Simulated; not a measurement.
Defect calculation: Nb on the Ga site in beta Ga2O3

The numbers are results of PBE, PAW (plane waves to 420 eV), not measurements. Cell: 120 sites, 1×3×2 repeats of a cell of 20 atoms; final energies on a 2×2×2 shifted mesh. Site at the start: the Ga(1) site. Energies of charged states are corrected for periodic images (point charge plus alignment at distant sites). Dielectric constants: PBE linear response of the host. Host gap at this level: 2.01 eV. Finite-size and sampling errors can reach tenths of an eV here. PBE underestimates the host's gap, which shifts levels and can delocalise carriers. Spin–orbit coupling is left out. Each state is the lowest found from its start.

Formation energies E_f are given with the Fermi level at the valence-band maximum. Chemical conditions: Ga-rich (Δμ(Ga) = 0.00 eV, Δμ(Nb) = -1.67 eV, bounded by Nb2O5 (C2/c); only phases computed here count, gases as isolated molecules at 0 K); O-rich (Δμ(Ga) = -4.56 eV, Δμ(Nb) = -9.27 eV, bounded by Nb2O5 (C2/c); only phases computed here count, gases as isolated molecules at 0 K). Reference phases: Ga: alpha gallium, Nb: bcc Nb.

Charges with a result: +2, +1, 0, −1. Others weren't obtained, and one of them could lie lower, also by skipping a charge.

```tsv
charge	moment (μB)	point group	largest move off a lattice site (Å)	image correction with alignment (eV)	E_f, Ga-rich (eV)	E_f, O-rich (eV)	above the lowest spin state (eV)
+2	not spin-polarised	Cs	0.16	0.79	-2.95	0.09	0.00
+1*	quenched	Cs	0.15	–	–	–	0.00
0*	not spin-polarised	Cs	0.17	–	–	–	0.00
0*	0.0	Cs	0.17	–	–	–	0.00
−1†	1.0	–	0.29	-0.07	–	–	0.00
−1†	1.0	–	0.30	-0.07	–	–	0.00
```

* At this level the carrier isn't localised at the defect: at charge +1 electrons occupy the conduction band; at charge 0 electrons occupy the conduction band. Such a state is shallow or no state of the defect, and this cell gives it no level.

† Not settled in this cell, so no level is given: charge −1: level within 0.1 eV of a band edge or past it.

Point groups are those of the whole cell at tolerances of 0.03 and 0.1 Å ("near" where only the looser one holds); none is given for unsettled states.

Starting moments that weren't kept: charge +1 began with 1 μB and ended with 0.0; charge 0 began with 2 μB and ended with 0.0; charge −1 began with 3 μB and ended with 1.0.

Not the lowest form: the same atoms on another site or from another start ended lower, by 0.30 eV at charge +2; by 0.66 eV at charge −1.

Flagged in the runs: a doubtful potential alignment, a host whose relaxation on this sampling wasn't shown to rest, a strain field that reaches the edge of the cell.
